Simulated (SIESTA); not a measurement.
SIESTA run on BaSnO₃ (Pm-3m, 5 atoms in the cell): self-consistent single point.

Method: GGA PBEsol, numerical atomic orbitals DZP, PseudoDojo PBEsol standard norm-conserving potentials (rewritten from UPF to PSML) run with SIESTA.

```yaml
crystal:
  lattice:
    - [4.14223, 0.00000, 0.00000]
    - [0.00000, 4.14223, 0.00000]
    - [0.00000, 0.00000, 4.14223]
  atoms:
    - { symbol: Ba, position: [0.50000, 0.50000, 0.50000] }
    - { symbol: Sn, position: [0.00000, 0.00000, 0.00000] }
    - { symbol: O, position: [0.00000, 0.50000, 0.00000] }
    - { symbol: O, position: [0.50000, 0.00000, 0.00000] }
    - { symbol: O, position: [0.00000, 0.00000, 0.50000] }
```

Reference input (self-consistent single point, DFT, GGA PBE, numerical atomic orbitals DZP, PseudoDojo PBE standard norm-conserving potentials (rewritten from UPF to PSML)): XC.functional = GGA; XC.authors = PBE; potentials = PseudoDojo PBE standard; PAO.BasisSize = DZP; PAO.EnergyShift = 0.01 Ry; MeshCutoff = 400 Ry; kgrid.MonkhorstPack = 4 4 4; OccupationFunction = FD; ElectronicTemperature = 0.05 eV; MaxSCFIterations = 150; SCF.Mixer.Method = Broyden; SCF.Mixer.Weight = 0.2. This run's input differs from it in these lines:

```diff
@@ -1,2 +1,2 @@
-# files in the folder: Ba.psml Sn.psml O.psml (PseudoDojo PBE standard)
+# files in the folder: Ba.psml Sn.psml O.psml (PseudoDojo PBEsol standard)
 SystemName  BaSnO3
@@ -27,3 +27,3 @@
 XC.functional                GGA
-XC.authors                   PBE
+XC.authors                   PBEsol
 PAO.BasisSize                DZP
```

Output, abridged:

```
        iscf     Eharris(eV)        E_KS(eV)     FreeEng(eV)     dDmax    Ef(eV) dHmax(eV)
   scf:    1    -4226.310430    -4244.462169    -4244.462169  1.737929 -7.261473  7.229055
   scf:    2    -4250.608307    -4247.963979    -4247.963979  0.232120 -7.038012  4.615828
   scf:    3    -4249.279301    -4248.900114    -4248.900159  0.197221 -6.770116  1.846101
   scf:    4    -4248.998304    -4248.957923    -4248.959567  0.085473 -7.049038  0.199849
   scf:    5    -4248.958746    -4248.959766    -4248.962345  0.017599 -7.015701  0.053669
   [... 7 lines left out ...]
   scf:   13    -4248.960074    -4248.960075    -4248.962775  0.000029 -7.005223  0.000497
   scf:   14    -4248.960074    -4248.960074    -4248.962776  0.000018 -7.005182  0.000279
   scf:   15    -4248.960074    -4248.960074    -4248.962776  0.000010 -7.005153  0.000153
   scf:   16    -4248.960074    -4248.960074    -4248.962776  0.000004 -7.005141  0.000108
SCF Convergence by DM+H criterion
max |DM_out - DM_in|         :     0.0000041316
max |H_out - H_in|      (eV) :     0.0001076155
SCF cycle converged after 16 iterations

Using DM_out to compute the final energy and forces

siesta: E_KS(eV) =            -4248.9601

siesta: E_KS - E_eggbox =     -4248.9601

siesta: Atomic forces (eV/Ang):
     1    0.000000    0.000000    0.000000
     2    0.000000    0.000000    0.000000
     3   -0.000000    0.000000   -0.000000
     4    0.000000   -0.000000   -0.000000
     5   -0.000000   -0.000000    0.000000
   Tot    0.000000    0.000000    0.000000
   Max    0.000000
   Res    0.000000    sqrt( Sum f_i^2 / 3N )
   Max    0.000000    constrained

Stress tensor Voigt[x,y,z,yz,xz,xy] (kbar):      -10.68      -10.68      -10.68        0.00        0.00        0.00
   [... lines left out ...]
siesta: FreeEng =     -4248.962776
   [... lines left out ...]
siesta:    -0.006665    0.000000    0.000000
siesta:     0.000000   -0.006665    0.000000
siesta:     0.000000    0.000000   -0.006665

siesta: Cell volume =         71.072515 Ang**3

siesta: Pressure (static):
siesta:                Solid            Molecule  Units
siesta:           0.00007259          0.00007259  Ry/Bohr**3
siesta:           0.00666455          0.00666455  eV/Ang**3
siesta:          10.67778124         10.67778120  kBar
```

The run converged in 16 iterations. Against the reference run the pressure goes from 6.72 to 1.07 GPa and the gap on the mesh goes from 0.337 to 0.252 eV.

The starting cell comes from a database of computed structures (which also holds hypothetical and non-ambient phases and stackings), without a prior relaxation at this level. Its lattice was rescaled by a random factor within 2.5 % of one. Values carry the incompleteness of an atom-centred basis. The conduction-band edge is mainly Sn 5s, and both gaps are far below the measured one, as is usual for GGAs.

Cost on one core of a shared machine: roughly 50 s.
